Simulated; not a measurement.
Consider PbTiO$_{3}$ in the cubic perovskite structure (space group Pm-3m, No. 221; a = 3.966 Å). Axes: x, y, z lie along the cube axes.

Modification: the cell is stretched by 2.62 % along x with no lateral relaxation, atoms relaxed at fixed cell.

Levels (PAW): PBE (420 eV, without spin-orbit coupling); r2SCAN (500 eV, scalar-relativistic without spin-orbit coupling); HSE06 (420 eV, spin-orbit coupling left out); PBE+SOC (420 eV, with spin-orbit coupling).

One geometry, relaxed with PBE, under each level:

```tsv
level	band gap	lowest conduction level above the VBM at special points	hole mass	pressure
PBE	1.62 eV	Γ 1.62 eV; X 1.63 eV; Z 1.64 eV; R 3.05 eV	0.84 mₑ along x, 0.69 mₑ along y, 0.24 mₑ along z (at X)	-40.7 kbar
r2SCAN	1.90 eV	Γ 1.90 eV; X 1.91 eV; Z 1.93 eV; R 3.32 eV	–	-84.3 kbar
HSE06	(withheld)	(withheld)	–	–
PBE+SOC	1.58 eV	Γ 1.58 eV; X 1.61 eV; Z 1.62 eV; R 3.02 eV	0.82 mₑ along x, 0.67 mₑ along y, 0.23 mₑ along z (at X)	-41.1 kbar
```

Task: Give the withheld HSE06 results.

Result: 
- HSE06, band gap: 2.73 eV
- HSE06, lowest conduction level above the VBM at special points: Γ 2.73 eV; X 2.75 eV; Z 2.75 eV

Single points use the geometry relaxed with PBE. Their cutoffs differ, which shifts pressures a little. HSE06 gaps are upper bounds (no full band path). The spin-orbit shifts are approximate. Spin-orbit coupling, missing from the scalar runs, can matter with Pb. The cells carry an imposed strain or load. Effective masses come from finite differences of ±0.01 Å⁻¹. Whether these cells are dynamically stable was not tested. The runs without spin-orbit coupling are not spin-polarised. Many cubic perovskites are stable only at high temperature; tilts and polar distortions were not tested. This is not the structure that PbTiO3 has at room temperature and ambient pressure. k-point labels follow the stretched cell's own Brillouin zone: Z lies along the stretched x axis, and X, where the valence band peaks, lies along z (or, equivalently, y). The hole masses are those at the X point along z.
